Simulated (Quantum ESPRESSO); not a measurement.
Output of a Quantum ESPRESSO run (abridged):

```
     Message from routine setup:
     using ibrav=0 with symmetry is DISCOURAGED, use correct ibrav instead
     G-vector sticks info
     --------------------
     sticks:   dense  smooth     PW     G-vecs:    dense   smooth      PW
     Sum         901     725    221                20479    14771    2517

     bravais-lattice index     =            0
     lattice parameter (alat)  =       7.5591  a.u.
     unit-cell volume          =     431.9258 (a.u.)^3
     number of atoms/cell      =            6
     number of atomic types    =            3
     number of electrons       =        16.00
     number of Kohn-Sham states=           14
     kinetic-energy cutoff     =      40.0000  Ry
     charge density cutoff     =     200.0000  Ry
     scf convergence threshold =      1.0E-10
     mixing beta               =       0.3000
     number of iterations used =            8  plain     mixing
     Exchange-correlation= SLA  PW   PSX  PSC
                           (   1   4  10   8   0   0   0)

     crystal axes: (cart. coord. in units of alat)
               a(1) = (   1.000000   0.000000   0.000000 )
               a(2) = (   0.000000   1.000000   0.000000 )
               a(3) = (   0.000000   0.000000   1.000000 )

     reciprocal axes: (cart. coord. in units 2 pi/alat)
               b(1) = (  1.000000  0.000000  0.000000 )
               b(2) = (  0.000000  1.000000  0.000000 )
               b(3) = (  0.000000  0.000000  1.000000 )

     ./h_pbesol_v1.4.uspp.F.UPF
     Pseudo is Ultrasoft, Zval =  1.0
     Using radial grid of  615 points,  2 beta functions with:
     Q(r) pseudized with  8 coefficients,  rinner =    0.700

     ./br_pbesol_v1.4.uspp.F.UPF
     Pseudo is Ultrasoft + core correction, Zval =  7.0
     Using radial grid of  879 points,  6 beta functions with:
     Q(r) pseudized with  8 coefficients,  rinner =    1.200   1.200   1.200
                                                       1.200   1.200

     ./n_pbesol_v1.2.uspp.F.UPF
     Pseudo is Ultrasoft + core correction, Zval =  5.0
     Using radial grid of  729 points,  4 beta functions with:
     Q(r) pseudized with  8 coefficients,  rinner =    0.900   0.900   0.900

     atomic species   valence    mass     pseudopotential
     H                 1.00     1.00800     H ( 1.00)
     Br                7.00    79.90400     Br( 1.00)
     N                 5.00    14.00700     N ( 1.00)

     24 Sym. Ops. (no inversion) found

   Cartesian axes

     site n.     atom                  positions (alat units)
         1        H      tau(   1) = (   0.1492100   0.1492100   0.8507900  )
         2        H      tau(   2) = (   0.1492100   0.8507900   0.1492100  )
         3        H      tau(   3) = (   0.8507900   0.8507900   0.8507900  )
         4        H      tau(   4) = (   0.8507900   0.1492100   0.1492100  )
         5        Br     tau(   5) = (   0.5000000   0.5000000   0.5000000  )
         6        N      tau(   6) = (   0.0000000   0.0000000   0.0000000  )

   Crystallographic axes

     site n.     atom                  positions (cryst. coord.)
         1        H      tau(   1) = (  0.1492100  0.1492100  0.8507900  )
         2        H      tau(   2) = (  0.1492100  0.8507900  0.1492100  )
         3        H      tau(   3) = (  0.8507900  0.8507900  0.8507900  )
         4        H      tau(   4) = (  0.8507900  0.1492100  0.1492100  )
         5        Br     tau(   5) = (  0.5000000  0.5000000  0.5000000  )
         6        N      tau(   6) = (  0.0000000  0.0000000  0.0000000  )

     number of k points=    10
                       cart. coord. in units 2pi/alat
        k(    1) = (   0.0000000   0.0000000   0.0000000), wk =   0.0312500
        k(    2) = (   0.0000000   0.0000000   0.2500000), wk =   0.1875000
        k(    3) = (   0.0000000   0.0000000  -0.5000000), wk =   0.0937500
   [... 7 lines left out ...]

     Dense  grid:    20479 G-vectors     FFT dimensions: (  36,  36,  36)

     Smooth grid:    14771 G-vectors     FFT dimensions: (  32,  32,  32)

     Initial potential from superposition of free atoms

     starting charge      15.9999, renormalised to      16.0000

     Self-consistent Calculation

     iteration #  1     ecut=    40.00 Ry     beta= 0.30
     Davidson diagonalization with overlap

---- Real-time Memory Report at c_bands before calling an iterative solver
           112 MiB given to the printing process from OS
            26 MiB allocation reported by mallinfo(arena+hblkhd)
------------------
     ethr =  1.00E-02,  avg # of iterations =  5.8

     total energy              =     -65.42568039 Ry
     estimated scf accuracy    <       0.40662969 Ry

     iteration #  2     ecut=    40.00 Ry     beta= 0.30
     Davidson diagonalization with overlap

---- Real-time Memory Report at c_bands before calling an iterative solver
           129 MiB given to the printing process from OS
            45 MiB allocation reported by mallinfo(arena+hblkhd)
------------------
     ethr =  2.54E-03,  avg # of iterations =  1.5

     total energy              =     -65.44849859 Ry
     estimated scf accuracy    <       0.06447881 Ry

     iteration #  3     ecut=    40.00 Ry     beta= 0.30
     Davidson diagonalization with overlap

---- Real-time Memory Report at c_bands before calling an iterative solver
           132 MiB given to the printing process from OS
            46 MiB allocation reported by mallinfo(arena+hblkhd)
------------------
     ethr =  4.03E-04,  avg # of iterations =  3.8

     total energy              =     -65.45250753 Ry
     estimated scf accuracy    <       0.01331731 Ry

   [... 7 blocks of this kind left out ...]

     iteration # 11     ecut=    40.00 Ry     beta= 0.30
     Davidson diagonalization with overlap

---- Real-time Memory Report at c_bands before calling an iterative solver
           137 MiB given to the printing process from OS
            49 MiB allocation reported by mallinfo(arena+hblkhd)
------------------
     ethr =  4.21E-12,  avg # of iterations =  5.6

     total energy              =     -65.45376019 Ry
     estimated scf accuracy    <          1.4E-10 Ry

     iteration # 12     ecut=    40.00 Ry     beta= 0.30
     Davidson diagonalization with overlap

---- Real-time Memory Report at c_bands before calling an iterative solver
           137 MiB given to the printing process from OS
            49 MiB allocation reported by mallinfo(arena+hblkhd)
------------------
     ethr =  9.03E-13,  avg # of iterations =  3.2

     End of self-consistent calculation

          k = 0.0000 0.0000 0.0000 (  1839 PWs)   bands (ev):

   -17.1496 -11.6296  -6.4106  -6.4106  -6.4106   0.9795   0.9795   0.9795
     5.1363   7.8516   7.8516  10.7605  10.7605  10.7605

     occupation numbers
     1.0000   1.0000   1.0000   1.0000   1.0000   1.0000   1.0000   1.0000
     0.0000   0.0000   0.0000   0.0000   0.0000   0.0000

          k = 0.0000 0.0000 0.2500 (  1835 PWs)   bands (ev):

   -17.1063 -11.6555  -6.4507  -6.3682  -6.3682  -0.0728   0.9134   0.9134
     6.4125   8.4228   9.0727  10.5567  10.5567  10.9885

     occupation numbers
     1.0000   1.0000   1.0000   1.0000   1.0000   1.0000   1.0000   1.0000
     0.0000   0.0000   0.0000   0.0000   0.0000   0.0000

   [... 8 blocks of this kind left out ...]

     highest occupied, lowest unoccupied level (ev):     1.0560    5.1363

!    total energy              =     -65.45376020 Ry
     estimated scf accuracy    <          9.0E-11 Ry

     The total energy is the sum of the following terms:
     one-electron contribution =     -15.29742287 Ry
     hartree contribution      =      13.14818111 Ry
     xc contribution           =     -27.81221499 Ry
     ewald contribution        =     -35.49230345 Ry

     convergence has been achieved in  12 iterations

     Forces acting on atoms (cartesian axes, Ry/au):

     atom    1 type  1   force =     0.01641533    0.01641533   -0.01641533
     atom    2 type  1   force =     0.01641533   -0.01641533    0.01641533
     atom    3 type  1   force =    -0.01641533   -0.01641533   -0.01641533
     atom    4 type  1   force =    -0.01641533    0.01641533    0.01641533
     atom    5 type  2   force =     0.00000000    0.00000000    0.00000000
     atom    6 type  3   force =     0.00000000    0.00000000    0.00000000

     Total force =     0.056864     Total SCF correction =     0.000005

          total   stress  (Ry/bohr**3)                   (kbar)     P=       19.80
   0.00013462   0.00000000   0.00000000           19.80        0.00        0.00
   0.00000000   0.00013462   0.00000000            0.00       19.80        0.00
   0.00000000   0.00000000   0.00013462            0.00        0.00       19.80

   JOB DONE.
```

Question: Write an input that gives this output.

Answer: Other spellings and defaults could give the same log, and not every line can be read from it. The input that was run (DFT, PBEsol, plane waves, GBRV 1.5 ultrasoft (PBESOL) pseudopotentials):

```fortran
&CONTROL
 calculation = 'scf'
 outdir = './tmp'
 pseudo_dir = './'
 verbosity = 'high'
 tprnfor = .true.
 tstress = .true.
/
&SYSTEM
 ibrav = 0
 nat = 6
 ntyp = 3
 ecutwfc = 40
 ecutrho = 200
 occupations = 'fixed'
 nbnd = 14
/
&ELECTRONS
 conv_thr = 1.0d-10
 mixing_beta = 0.3
/
ATOMIC_SPECIES
H      1.0080  h_pbesol_v1.4.uspp.F.UPF
Br    79.9040  br_pbesol_v1.4.uspp.F.UPF
N     14.0070  n_pbesol_v1.2.uspp.F.UPF
ATOMIC_POSITIONS {crystal}
H     0.1492100000    0.1492100000    0.8507900000
H     0.1492100000    0.8507900000    0.1492100000
H     0.8507900000    0.8507900000    0.8507900000
H     0.8507900000    0.1492100000    0.1492100000
Br    0.5000000000    0.5000000000    0.5000000000
N     0.0000000000    0.0000000000    0.0000000000
K_POINTS {automatic}
4 4 4  0 0 0
CELL_PARAMETERS {angstrom}
   4.0001000000     0.0000000000     0.0000000000
   0.0000000000     4.0001000000     0.0000000000
   0.0000000000     0.0000000000     4.0001000000
```

The starting cell comes from a database of computed structures (which also holds hypothetical and non-ambient phases and stackings), without a prior relaxation at this level.
